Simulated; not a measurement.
Start of a relaxation of fcc Pt (0 0 1) on zinc-blende GaAs (0 0 1) (film strained to the substrate, started from cuts of the bulks and a machine-learned relaxation), prepared with a machine-learned potential:

```
CELL_PARAMETERS angstrom
      4.06279     0.00000     0.11624
      0.00000     4.06279     0.00000
      0.86001     0.00000    27.28811
ATOMIC_POSITIONS crystal
  As 0.99329 0.50000 0.13041
  As 0.61636 0.00000 0.02149
  As 0.95832 0.50000 0.34197
  As 0.48777 0.00000 0.23674
  As 0.80632 0.50002 0.55681
  As 0.38586 0.00000 0.44802
  Ga 0.01222 0.00000 0.18416
  Ga 0.51155 0.50000 0.07619
  Ga 0.90199 0.00000 0.39515
  Ga 0.48234 0.50000 0.28929
  Ga 0.32932 0.49999 0.50168
  Pt 0.24862 0.00000 0.68415
  Pt 0.74907 0.50000 0.68319
  Pt 0.77674 0.00000 0.61009
  Pt 0.27866 0.50000 0.61129
  Pt 0.19892 0.00000 0.82441
  Pt 0.69866 0.50000 0.82449
  Pt 0.72345 0.00000 0.75369
  Pt 0.22349 0.50000 0.75401
  Pt 0.13792 0.00000 0.96802
  Pt 0.63819 0.50000 0.96716
  Pt 0.67039 0.00000 0.89509
  Pt 0.17055 0.50000 0.89412
```

All values below come from PBE (plane waves to 420 eV, PAW). Scalar-relativistic, without spin–orbit coupling; the runs are not spin-polarised. Its k-point mesh 8×8×1, Fermi–Dirac width 0.05 eV.

Held fixed: cell quantities a, b, gamma; free forces relaxed under 0.04 eV/Å.

Q: What does it relax into, and how much energy is released?

A: The energy falls by 0.155 eV, and the end has space group Pm, which the start had and the run cannot lower.

```
CELL_PARAMETERS angstrom
      4.06184     0.00000     0.14571
      0.00000     4.06279     0.00000
      1.05300     0.00000    27.45445
ATOMIC_POSITIONS crystal
  As 0.03518 0.50000 0.13143
  As 0.59042 0.00000 0.02234
  As 0.93065 0.50000 0.34176
  As 0.48341 0.00000 0.23675
  As 0.82329 0.50000 0.55651
  As 0.37809 0.00000 0.44716
  Ga 0.00993 0.00000 0.18426
  Ga 0.56098 0.50000 0.07904
  Ga 0.90473 0.00000 0.39423
  Ga 0.45674 0.50000 0.28923
  Ga 0.35162 0.50000 0.49945
  Pt 0.25803 0.00000 0.68577
  Pt 0.75940 0.50000 0.68308
  Pt 0.79596 0.00000 0.60927
  Pt 0.29402 0.50000 0.61399
  Pt 0.18943 0.00000 0.82283
  Pt 0.68827 0.50000 0.82492
  Pt 0.72368 0.00000 0.75438
  Pt 0.22358 0.50000 0.75447
  Pt 0.11616 0.00000 0.97000
  Pt 0.61869 0.50000 0.96314
  Pt 0.65352 0.00000 0.89470
  Pt 0.15421 0.50000 0.89294
```
